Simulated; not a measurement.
Input for PbZrO3/SrHfO3 cubic perovskite (001) superlattice Hf3Pb4Sr4Zr5O24 on PbZrO3, with like interfaces (PbZrO3 and SrHfO3 held in this type, which need not be the stable form; untilted and non-polar, as the cell's symmetry holds it, where a distortion can lie lower):

Input:
```yaml
crystal:
  lattice:
    - [4.18637588, 0.0, 0.0]
    - [0.0, 4.18637588, 0.0]
    - [0.0, 0.0, 33.135165093]
  atoms:
    - { symbol: Pb, position: [0.0, 0.0, 0.0631712] }
    - { symbol: O, position: [0.5, 0.5, 0.0631712] }
    - { symbol: Zr, position: [0.5, 0.5, 0.1263424] }
    - { symbol: O, position: [0.5, 0.0, 0.1263424] }
    - { symbol: O, position: [0.0, 0.5, 0.1263424] }
    - { symbol: Pb, position: [0.0, 0.0, 0.1895136] }
    - { symbol: O, position: [0.5, 0.5, 0.1895136] }
    - { symbol: Zr, position: [0.5, 0.5, 0.2526848] }
    - { symbol: O, position: [0.5, 0.0, 0.2526848] }
    - { symbol: O, position: [0.0, 0.5, 0.2526848] }
    - { symbol: Pb, position: [0.0, 0.0, 0.315856] }
    - { symbol: O, position: [0.5, 0.5, 0.315856] }
    - { symbol: Zr, position: [0.5, 0.5, 0.3790272] }
    - { symbol: O, position: [0.5, 0.0, 0.3790272] }
    - { symbol: O, position: [0.0, 0.5, 0.3790272] }
    - { symbol: Pb, position: [0.0, 0.0, 0.4421984] }
    - { symbol: O, position: [0.5, 0.5, 0.4421984] }
    - { symbol: Zr, position: [0.5, 0.5, 0.5053696] }
    - { symbol: O, position: [0.5, 0.0, 0.5053696] }
    - { symbol: O, position: [0.0, 0.5, 0.5053696] }
    - { symbol: Sr, position: [0.0, 0.0, 0.5677737] }
    - { symbol: O, position: [0.5, 0.5, 0.5677737] }
    - { symbol: Hf, position: [0.5, 0.5, 0.6294107] }
    - { symbol: O, position: [0.5, 0.0, 0.6294107] }
    - { symbol: O, position: [0.0, 0.5, 0.6294107] }
    - { symbol: Sr, position: [0.0, 0.0, 0.6910477] }
    - { symbol: O, position: [0.5, 0.5, 0.6910477] }
    - { symbol: Hf, position: [0.5, 0.5, 0.7526848] }
    - { symbol: O, position: [0.5, 0.0, 0.7526848] }
    - { symbol: O, position: [0.0, 0.5, 0.7526848] }
    - { symbol: Sr, position: [0.0, 0.0, 0.8143218] }
    - { symbol: O, position: [0.5, 0.5, 0.8143218] }
    - { symbol: Hf, position: [0.5, 0.5, 0.8759588] }
    - { symbol: O, position: [0.5, 0.0, 0.8759588] }
    - { symbol: O, position: [0.0, 0.5, 0.8759588] }
    - { symbol: Sr, position: [0.0, 0.0, 0.9375959] }
    - { symbol: O, position: [0.5, 0.5, 0.9375959] }
    - { symbol: Zr, position: [0.5, 0.5, 0.0] }
    - { symbol: O, position: [0.5, 0.0, 0.0] }
    - { symbol: O, position: [0.0, 0.5, 0.0] }
basis:
  ecutwfc: 420
  ecutrho_ratio: 4
  xc_grid: 2
kpoints:
  mp_grid: { grid: [6, 6, 1] }
hamiltonian:
  xc: pbe
  dispersion: none
  pseudopotentials: { kind: paw }
scf:
  n_extra_bands: 25
  occupations: { method: fermi_dirac, width: 0.01 }
output:
  forces: true
  stress: true
  eigenstates:
    kpoints:
      - [0, 0, 0]
      - [0, 0, 0.5]
      - [0.5, 0.5, 0]
      - [0.5, 0, 0]
      - [0, 0.5, 0]
    e_range: [-4.0, 6.0]
    localisation: true
relax:
  f_tol: 0.02
  max_steps: 60
  cell: { fix: [a, b, angles], stress_tol: 0.08 }
```

Level of theory: PBE (plane waves to 420 eV, PAW). Scalar-relativistic, without spin–orbit coupling. Its k-point mesh 6×6×1, Fermi–Dirac width 0.01 eV.

Question: Write the closing report of this run, without the band table and long remarks, to eight decimals at most.

Answer: 
```
SCF converged after 6 iterations
Free energy (F): -143559.005303 eV
Harris-Foulkes:  -143559.005303 eV  (|F-HF|=2.91e-11)
Internal energy: -143559.005303 eV  (E = F + TS)
E sigma→0 (E₀):  -143559.005303 eV
Fermi energy:    10.914863 eV
--- Per-component energies (eV) ---
  E_band       = -1221.063103
  E_kinetic    = 9258.223888
  E_local      = -49639.358327  (includes V_loc(G=0)·N_el)
  E_nonlocal   = 5.292966
  E_hartree    = 21408.404407
  E_xc         = -5072.971058
  E_vxc        = -5211.198356  (∫ρ·V_xc dr)
  E_paw        = -91722.560323  (= ΣΔE_a)
  E_vpaw       = 1549.108152  (= ΣTr[D̂ρ^β])
  E_aug_tail   = 0.059328  (compensation charges beyond the density's cutoff)
  E_ewald      = -27796.096183
  E_smearing   = 0.000000  (= −TS)
  E_closure    = 0.000000  (closes the sum)
  Σ components = -143559.005303   (vs F -143559.005303, Δ=0.00e0)
--- Forces (eV/Å), atoms counted from 1 ---
  atom   1  Pb     0.00000000     0.00000000     0.00002317
  atom   2  O      0.00000000     0.00000000    -0.00317050
  atom   3  Zr    0.00000000     0.00000000     0.00337835
  atom   4  O      0.00000000     0.00000000    -0.00045013
  atom   5  O      0.00000000     0.00000000    -0.00045013
  atom   6  Pb     0.00000000     0.00000000     0.00073189
  atom   7  O     0.00000000     0.00000000    -0.00057621
  atom   8  Zr     0.00000000     0.00000000     0.00000000
  atom   9  O      0.00000000    0.00000000     0.00000000
  atom  10  O      0.00000000    0.00000000     0.00000000
  atom  11  Pb     0.00000000     0.00000000    -0.00073189
  atom  12  O     0.00000000     0.00000000     0.00057621
  atom  13  Zr    0.00000000     0.00000000    -0.00337835
  atom  14  O      0.00000000     0.00000000     0.00045013
  atom  15  O      0.00000000     0.00000000     0.00045013
  atom  16  Pb     0.00000000     0.00000000    -0.00002317
  atom  17  O      0.00000000     0.00000000     0.00317050
  atom  18  Zr     0.00000000     0.00000000    -0.00201326
  atom  19  O      0.00000000     0.00000000     0.00010136
  atom  20  O      0.00000000     0.00000000     0.00010136
  atom  21  Sr     0.00000000     0.00000000     0.00041482
  atom  22  O      0.00000000     0.00000000    -0.00075418
  atom  23  Hf     0.00000000     0.00000000     0.00538186
  atom  24  O      0.00000000     0.00000000    -0.00148817
  atom  25  O      0.00000000     0.00000000    -0.00148817
  atom  26  Sr     0.00000000     0.00000000     0.00038665
  atom  27  O     0.00000000     0.00000000    -0.00180119
  atom  28  Hf     0.00000000     0.00000000     0.00000000
  atom  29  O      0.00000000    0.00000000     0.00000000
  atom  30  O      0.00000000     0.00000000     0.00000000
  atom  31  Sr     0.00000000     0.00000000    -0.00038665
  atom  32  O     0.00000000     0.00000000     0.00180119
  atom  33  Hf     0.00000000     0.00000000    -0.00538186
  atom  34  O     0.00000000     0.00000000     0.00148817
  atom  35  O      0.00000000     0.00000000     0.00148817
  atom  36  Sr     0.00000000     0.00000000    -0.00041482
  atom  37  O      0.00000000     0.00000000     0.00075418
  atom  38  Zr     0.00000000     0.00000000     0.00201326
  atom  39  O      0.00000000     0.00000000    -0.00010136
  atom  40  O      0.00000000     0.00000000    -0.00010136
  max |Σ_I F_I| component: 8.67e-19 eV/Å
--- Stress (GPa, compression-positive) ---
       -1.305146       0.000000       0.000000
        0.000000      -1.305146       0.000000
        0.000000       0.000000       0.053510
  P = ⅓ Tr σ = -0.8523 GPa (-8.523 kbar)
--- Relaxed structure (5 steps of the walk, 5 accepted, 1 SCFs on fresh bases) ---
  F+E_penalty+E_count = -143559.00530260 eV   max|allowed force component| = 5.382e-3 eV/Å   (the final SCF, on the basis selected at the relaxed cell)
  cell:  # Å, volume = 583.7909 Å³
    - [4.18637588, 0.0, 0.0]
    - [0.0, 4.18637588, 0.0]
    - [0.0, 0.0, 33.31048089]
  atoms:
    - { symbol: Pb, position: [0.0, 0.0, 0.06412939] }
    - { symbol: O, position: [0.50000000, 0.50000000, 0.06421451] }
    - { symbol: Zr, position: [0.50000000, 0.50000000, 0.12701231] }
    - { symbol: O, position: [0.50000000, 0.0, 0.12699541] }
    - { symbol: O, position: [0.0, 0.50000000, 0.12699541] }
    - { symbol: Pb, position: [0.0, 0.0, 0.18985572] }
    - { symbol: O, position: [0.50000000, 0.50000000, 0.18985830] }
    - { symbol: Zr, position: [0.50000000, 0.50000000, 0.25268479] }
    - { symbol: O, position: [0.50000000, 0.0, 0.25268479] }
    - { symbol: O, position: [0.0, 0.50000000, 0.25268479] }
    - { symbol: Pb, position: [0.0, 0.0, 0.31551386] }
    - { symbol: O, position: [0.50000000, 0.50000000, 0.31551128] }
    - { symbol: Zr, position: [0.50000000, 0.50000000, 0.37835727] }
    - { symbol: O, position: [0.50000000, 0.0, 0.37837416] }
    - { symbol: O, position: [0.0, 0.50000000, 0.37837416] }
    - { symbol: Pb, position: [0.0, 0.0, 0.44124019] }
    - { symbol: O, position: [0.50000000, 0.50000000, 0.44115507] }
    - { symbol: Zr, position: [0.50000000, 0.50000000, 0.50413020] }
    - { symbol: O, position: [0.50000000, 0.0, 0.50544094] }
    - { symbol: O, position: [0.0, 0.50000000, 0.50544094] }
    - { symbol: Sr, position: [0.0, 0.0, 0.56644133] }
    - { symbol: O, position: [0.50000000, 0.50000000, 0.56648215] }
    - { symbol: Hf, position: [0.50000000, 0.50000000, 0.62856654] }
    - { symbol: O, position: [0.50000000, 0.0, 0.62856520] }
    - { symbol: O, position: [0.0, 0.50000000, 0.62856520] }
    - { symbol: Sr, position: [0.0, 0.0, 0.69061354] }
    - { symbol: O, position: [0.50000000, 0.50000000, 0.69062552] }
    - { symbol: Hf, position: [0.50000000, 0.50000000, 0.75268479] }
    - { symbol: O, position: [0.50000000, 0.0, 0.75268479] }
    - { symbol: O, position: [0.0, 0.50000000, 0.75268479] }
    - { symbol: Sr, position: [0.0, 0.0, 0.81475604] }
    - { symbol: O, position: [0.50000000, 0.50000000, 0.81474405] }
    - { symbol: Hf, position: [0.50000000, 0.50000000, 0.87680304] }
    - { symbol: O, position: [0.50000000, 0.0, 0.87680438] }
    - { symbol: O, position: [0.0, 0.50000000, 0.87680438] }
    - { symbol: Sr, position: [0.0, 0.0, 0.93892825] }
    - { symbol: O, position: [0.50000000, 0.50000000, 0.93888743] }
    - { symbol: Zr, position: [0.50000000, 0.50000000, 0.00123937] }
    - { symbol: O, position: [0.50000000, 0.0, -7.13653830e-5] }
    - { symbol: O, position: [0.0, 0.50000000, -7.13653830e-5] }
```

Cost: very roughly 10 core-minutes.
